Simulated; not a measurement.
TiPt3 (Pm-3m), the program with PBEsol, DFPT electron-phonon coupling, linearised Boltzmann equation. Phonon-limited resistivity 14.6 μΩ·cm at 300 K, 19.8 μΩ·cm at 400 K.

Problem. What is the classical skin depth at 100 GHz (nonmagnetic, μ₀ = 1.257×10⁻⁶ H/m)?

Solution. δ = √(ρ/(π f μ₀)) = 608 nm.

Problem. What temperature coefficient of resistance follows, and how does it compare with 1/T?

Solution. (ρ₄₀₀ − ρ₃₀₀)/(100 K × ρ₃₀₀) = 3.56×10⁻³ K⁻¹, against 1/T = 3.33×10⁻³ K⁻¹ for a resistivity proportional to T. It lies higher because phonons are still being populated at 300 K; impurities would add a constant and lower it.

Problem. Estimate the electronic thermal conductivity at 300 K by the Wiedemann-Franz law (L₀ = 2.44×10⁻⁸ W·Ω/K²).

Solution. L₀T/ρ = 2.44×10⁻⁸ × 300/(14.6×10⁻⁸) = 50.1 W/(m·K). Inelastic scattering puts the true Lorenz number somewhat under L₀ near and below the Debye temperature.

A metal at this level (no band gap). Only scattering by harmonic phonons is included (no impurities, grain boundaries, electron-electron scattering or thermal expansion). Spin-orbit coupling is left out, which matters with elements this heavy. Halving the electron mesh (24x24x24) moves the resistivity by up to 8 % at 300 K. Smearing 0.20 eV; phonons on a 4x4x4 q mesh, which this run doesn't test.

Formula and space group known from diffraction (Crystallography Open Database), not checked to be the room-temperature form: TiPt3 (Pm-3m).
